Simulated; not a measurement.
A structure of zinc blende SiC, (110) cell, strained to SiC -1.0% (held in plane at the lattice of SiC strained by -1 %) off equilibrium:

```yaml
crystal:
  lattice:
    - [3.06608, 0.00000, 0.00000]
    - [0.00000, 4.33599, 0.00000]
    - [0.00000, 0.00000, 3.11873]
  atoms:
    - { symbol: Si, position: [0.00000, 0.00000, 0.00000] }
    - { symbol: C, position: [0.50000, 0.25000, 0.00000] }
    - { symbol: Si, position: [0.50000, 0.50000, 0.50000] }
    - { symbol: C, position: [0.00000, 0.75000, 0.50000] }
```

All values below come from PBE (plane waves to 420 eV, PAW). No spin–orbit coupling. Its k-point mesh 10×7×10, Fermi–Dirac width 0.01 eV.

Problem. What forces act on the atoms (eV/Å, in the order given), and what is the pressure?

Solution. 
```json
[
 {"atom": "Si1", "Fx": "0.000", "Fy": "-0.141", "Fz": "0.000"},
 {"atom": "C2", "Fx": "0.000", "Fy": "0.141", "Fz": "0.000"},
 {"atom": "Si3", "Fx": "0.000", "Fy": "-0.141", "Fz": "0.000"},
 {"atom": "C4", "Fx": "0.000", "Fy": "0.141", "Fz": "0.000"}
]
```

Pressure: 2.91 GPa.
